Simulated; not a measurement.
Unnamed-code run on ReCl₆ (R3, 7 atoms in the cell): self-consistent single point.

Level of theory: LDA (PW92), default PAW files made with PBE (plane waves; the unnamed code).

```
CELL_PARAMETERS angstrom
      3.06348     1.76870     5.57981
     -3.06348     1.76870     5.57981
      0.00000    -3.53740     5.57981
ATOMIC_POSITIONS crystal
  Re 0.00299 0.00299 0.00299
  Cl 0.61790 0.23109 0.91394
  Cl 0.38210 0.76891 0.08606
  Cl 0.91394 0.61790 0.23109
  Cl 0.08606 0.38210 0.76891
  Cl 0.23109 0.91394 0.61790
  Cl 0.76891 0.08606 0.38210
```
Moments meant for the start (each program seeds them in its own way; μB, in the order of the atoms Re Cl Cl Cl Cl Cl Cl): 1.0 0.0 0.0 0.0 0.0 0.0 0.0.

Reference input (self-consistent single point, DFT, LDA (PW92), plane waves, default PAW files made with PBE): basis.ecutwfc = 420 eV; kpoints.mp_grid.grid = 4 4 4; hamiltonian.xc = lda; hamiltonian.pseudopotentials = {kind: paw} (the program's default PAW files); magnetization.spin_polarized = true; scf.occupations.method = fermi_dirac; scf.occupations.width = 0.1 eV. This run's input differs from it in these lines:

Unnamed-code input:
```diff
@@ -17,3 +17,3 @@
 kpoints:
-  mp_grid: { grid: [4, 4, 4] }
+  mp_grid: { grid: [7, 7, 7] }
 hamiltonian:
@@ -24,3 +24,3 @@
 scf:
-  occupations: { method: fermi_dirac, width: 0.1 }
+  occupations: { method: gaussian, width: 0.1 }
 output:
```

Output (repeated stretches shortened):

```
SCF iter   1: F=—  HF=-16876.855267 eV  |F-HF|=—  |Δ(HF+E_count)|=         —  Δρ=2.31e-2 (↑1.46e-2 ↓2.31e-2)  dr2=6.38e0  dr2_m=9.27e-2  M=0.413 μB ∫|m|=0.432 μB  β_m=0.30  ethr=3.10e-3  ⟨swp⟩=7.1  Hψ=19514  notcnv=0  defer=14
Mixer restart at iter 1: flushing history
all-band conjugate gradients solve this SCF's bands
preconditioner: auto → Kerker (q_TF=auto, 2.250 Å⁻¹)
   [... lines left out ...]
SCF iter  11: F=—  HF=-16875.577190 eV  |F-HF|=—  |Δ(HF+E_count)|=   7.15e-9  Δρ=1.66e-6 (↑1.48e-6 ↓1.66e-6)  dr2=5.11e-8  dr2_m=1.33e-10  M=0.950 μB ∫|m|=1.002 μB  β_m=1.00  ethr=1.44e-9  ⟨swp⟩=2.0  Hψ=6235  notcnv=0  defer=153
SCF iter  12: F=-16875.577190 eV  HF=-16875.577190 eV  |F-HF|=8.39e-9  |Δ(HF+E_count)|=   2.46e-9  Δρ=8.34e-7 (↑7.76e-7 ↓8.34e-7)  dr2=1.28e-8  dr2_m=3.13e-11  M=0.950 μB ∫|m|=1.002 μB  ethr=8.97e-11  ⟨swp⟩=10.9  Hψ=16449  notcnv=0
SCF 1 converged in 12 iterations: F = -16875.577190 eV  dr2 = 1.28e-8
Magnetization: 0.9504 μB (28.9752 up, 28.0248 down)
Absolute magnetization: 1.0018 μB (∫|ρ↑−ρ↓|, with the PAW one-centre terms)
Spin contamination: 0.0061 ħ² per cell (⟨S²⟩ above its minimum at these occupations)
Per-site moments (μB) at R_I (Å): [(0.5016071555166715, 0.9361273899740798), (0.01860443452698723, 0.9598707596151395), (0.02916436051201354, 0.9361273899740798), (0.018604434526987228, 0.9598707596151396), (0.029164360512013692, [...]
Free energy (F): -16875.577190 eV
Internal energy: -16875.552645 eV  (E = F + TS)
E sigma→0 (E₀):  -16875.564917 eV
Entropy (-TS):   -0.024545 eV (-3.506 meV/atom)
Fermi energy:    3.041885 eV
--- Forces (eV/Å), atoms counted from 1 ---
  atom   1  Re    -0.00000000    -0.00000003    -0.95940413
   [... lines left out ...]
  atom   7  Cl     0.14981903     0.24361295    -0.14680292
--- Stress (GPa, compression-positive) ---
       -3.992756       0.000000      -0.000000
       -0.000000      -3.992756      -0.000000
        0.000000      -0.000000      -4.279345
  P = ⅓ Tr σ = -4.0883 GPa (-40.883 kbar)
  The stress holds the Pulay correction. Without it, at fixed plane waves, as pw.x and ABINIT print it: P = -4.1007 GPa
```

The run converged in 12 iterations. Against the reference run the free energy goes up by 11.7 meV/atom, the pressure moves little (-4.13 to -4.09 GPa), the largest force moves little (0.956 to 0.959 eV/Å) and the size of the net moment goes from 0.00 to 0.14 μB/atom. The reference run began with the same moment on Re but lost it, so the two runs end in different magnetic states. The rise in free energy doesn't show a less stable state: the smearing term −TS shrinks from -0.184 to -0.025 eV per cell, as Fermi–Dirac smearing is broader than Gaussian smearing at the same width, while the energies extrapolated to zero smearing nearly agree (-16875.567 and -16875.565 eV).

The starting cell comes from a database of computed structures (which also holds hypothetical and non-ambient phases and stackings), without a prior relaxation at this level. Its lattice was rescaled by up to half a per cent. One atom was moved a little off its site on purpose. With one magnetic atom in the cell only a parallel order is possible. With a pressure of about -4 GPa the cell is away from its equilibrium volume at this level. The unnamed code's pressure includes its estimate of the finite-basis (Pulay) stress.

Cost on one core of a shared machine: roughly 2 min.
